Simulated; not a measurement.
**CsPbBr3, response to strain**

Start from CsPbBr$_{3}$ in the cubic perovskite structure (space group Pm-3m, No. 221; a = 5.8721 Å). Axes: x, y, z lie along the cube axes.

Strains are applied to the cell and any free atomic positions relax; under biaxial strain the out-of-plane vector relaxes too.

Calculations: unnamed code, PBEsol, PAW, cutoff 420 eV, no SOC.

Notes on the quantities. pressure: mean of the normal stresses, compression positive; energy relative to the base: free energy F.

```json
[
 {"case": "base", "pressure": "0.00 GPa", "energy relative to the base": "0 meV/atom", "band gap": "1.43 eV", "out-of-plane strain": "–"},
 {"case": "biaxial strain −3.00 %, plane normal [001], relaxed out of plane", "pressure": "1.39 GPa", "energy relative to the base": "+15 meV/atom", "band gap": "0.98 eV", "out-of-plane strain": "+0.78 %"},
 {"case": "biaxial strain −2.40 %, plane normal [001], relaxed out of plane", "pressure": "1.07 GPa", "energy relative to the base": "+9.1 meV/atom", "band gap": "1.08 eV", "out-of-plane strain": "+0.62 %"},
 {"case": "biaxial strain −1.80 %, plane normal [001], relaxed out of plane", "pressure": "0.77 GPa", "energy relative to the base": "+5.0 meV/atom", "band gap": "1.18 eV", "out-of-plane strain": "+0.46 %"},
 {"case": "biaxial strain −1.20 %, plane normal [001], relaxed out of plane", "pressure": "[?]", "energy relative to the base": "[?]", "band gap": "[?]", "out-of-plane strain": "[?]"},
 {"case": "biaxial strain −0.60 %, plane normal [001], relaxed out of plane", "pressure": "0.24 GPa", "energy relative to the base": "+0.5 meV/atom", "band gap": "1.35 eV", "out-of-plane strain": "+0.15 %"}
]
```

### Question
What belongs in the blanks?

### Answer

- biaxial strain −1.20 %, plane normal [001], relaxed out of plane, pressure: 0.49 GPa
- biaxial strain −1.20 %, plane normal [001], relaxed out of plane, energy relative to the base: +2.2 meV/atom
- biaxial strain −1.20 %, plane normal [001], relaxed out of plane, band gap: 1.27 eV
- biaxial strain −1.20 %, plane normal [001], relaxed out of plane, out-of-plane strain: +0.30 %

With Pb present, leaving out spin-orbit coupling can change the band edges. Whether these cells are dynamically stable was not tested. Many cubic perovskites are stable only at high temperature; tilts and polar distortions were not tested. This is not the structure that CsPbBr3 has at room temperature and ambient pressure.
